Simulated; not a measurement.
Subject: the formation energy of HC6 (P31m) from the elements. Reaction: 6 C (graphite) + 1/2 H2 (gas) → HC6 (P31m). The sign is products less reactants. The value is per atom of the solid.

HC6 (P31m), 7 atoms in the cell; this is a structure built by hand that this text hasn't matched to a measured one, k-point mesh 12×12×8 on the run's own vectors.
```xyz
7
Lattice="4.2988 0.0000 0.0000 -2.1494 3.7228 0.0000 0.0000 0.0000 3.5365" Properties=species:S:1:pos:R:3 pbc="T T T"
C      0.0000     0.0000     0.2537
C     -1.4190     2.4577    -0.0547
C      0.7304     1.2651    -0.0547
C      0.0000     2.4819    -0.0817
C      2.8380     0.0000    -0.0547
C      2.1494     1.2409    -0.0817
H      0.0000     0.0000     1.3960
```

C (graphite, P6₃/mmc), 4 atoms in the cell, k-point mesh 18×18×6 on the run's own vectors. Conventional cell: a = 2.4650 Å, b = 2.4650 Å, c = 6.7338 Å, α = 90.00°, β = 90.00°, γ = 120.00°.

An isolated H2 molecule (singlet) in a box of 11 × 11 × 13 Å.

Plane-wave PAW calculations with the program, its default PAW set, cutoff 420 eV, 500 eV for r2SCAN. The structures are at rest with PBE+D3(BJ); other levels are single points on them. Neutral cells; Fermi-Dirac smearing of at most 0.05 eV in the solids, energies taken to zero width. The lattices are those relaxed with PBE+D3(BJ), so at other levels the solids can be strained, which adds to the spread. A dispersion term (D3(BJ), or D4 for r2SCAN) was computed beside these levels and is taken off wherever the name lacks it. Static lattices, no vibrational contributions. No structure search was made; lower ones may exist. No starting moments were set: HC6 has an odd number of electrons per cell, and a magnetic state, which wasn't tried, may lie lower.

Question: Estimate the value that PBE returns for this input.

Answer: 0.24 eV/atom, for 6 C (graphite) + 1/2 H2 (gas) → HC6 (P31m).

Question: How does the value move with the functional?

Answer: 
| Functional | value (eV/atom) | less PBE |
|---|---|---|
| PBE+D3(BJ) | 0.23 | -0.01 |
| r2SCAN+D4 | 0.26 | 0.02 |

The levels span 0.03 eV/atom, from PBE+D3(BJ) (0.23) to r2SCAN+D4 (0.26).
